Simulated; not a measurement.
**By hand: energy change on adding NbSe2 to slab B from Se (P3₁21) and Nb (bcc)**

This concerns the energy change on adding NbSe2 to slab B from Se (P3₁21) and Nb (bcc). Reaction: cell B + 2 Se (P3₁21) + Nb (bcc) → cell A. The sign is products less reactants.

A: a slab of WSe2 (P6₃/mmc) cut along (0001), 6 atoms, hexagonal cell of 3.28 Å (9.3 Å²), symmetry P3m1, 9.8 Å thick under 15 Å of vacuum, in-plane vectors held at the crystal's; planes from bottom to top: Se | W | Se | Se | Nb | Se, its two faces unlike (dipole correction applied), in two layers with no bond between them; added, foreign or displaced atoms, within the planes: Nb bound to 6 Se at 2.57–2.58 Å; partly filled levels (a metallic host or states in the gap) with PBE; against B it holds NbSe2 more, on a cell with one atom a plane. Spin state of A with PBE: run without spin.

B: a layer of WSe2 (P6₃/mmc), 3 atoms, hexagonal cell of 3.28 Å (9.3 Å²), symmetry P-6m2, 3.4 Å thick under 16 Å of vacuum, in-plane vectors held at the crystal's; planes from bottom to top: Se | W | Se; all atoms within 0.5 Å of the crystal's sites, so no reconstruction; spin state with PBE: run without spin.

Setting: static, neutral cells (PAW) whose structures rest at the PBE+D3(BJ) level. The program runs with its default PAW set. Other levels take these structures. The lattices are those relaxed with PBE+D3(BJ), so at other levels the solids can be strained, which adds to the spread. The runs are scalar-relativistic, without spin-orbit coupling. The d electrons get no Hubbard U. The value is mostly the energy of forming the NbSe2 layer from the elements, not its binding to WSe2. The layers hold together by dispersion, for which PBEsol has no correction here. The NbSe2 layer is held at the in-plane lattice of WSe2, so it is strained. Cell A has symmetry P3m1 and got no random move, so less symmetric positions, which may lie lower, weren't tried.

Total energies of the cells in eV, at zero smearing width. They compare only within one column; the weights balance every element.

| cell | atoms | weight | r2SCAN+D4 | PBEsol |
|---|---|---|---|---|
| A: WSe2(0001) slab with Nb | 6 | +1 | -36878.59503 | -36453.08409 |
| B: WSe2(0001) layer | 3 | −1 | -21355.66831 | -21106.71908 |
| Se (P3₁21) | 3 | −2/3 | -16434.67718 | -16272.61948 |
| Nb (bcc) | 1 | −1 | -4563.73171 | -4495.45375 |

r2SCAN+D4: (-36878.59503) − (-21355.66831) − 2/3 × (-16434.67718) − (-4563.73171) = -2.744 eV.

PBEsol: (-36453.08409) − (-21106.71908) − 2/3 × (-16272.61948) − (-4495.45375) = -2.498 eV.

What follows from the r2SCAN+D4 value: Per mole of the reaction as written, -2.744 eV × 96.485 = -264.8 kJ.
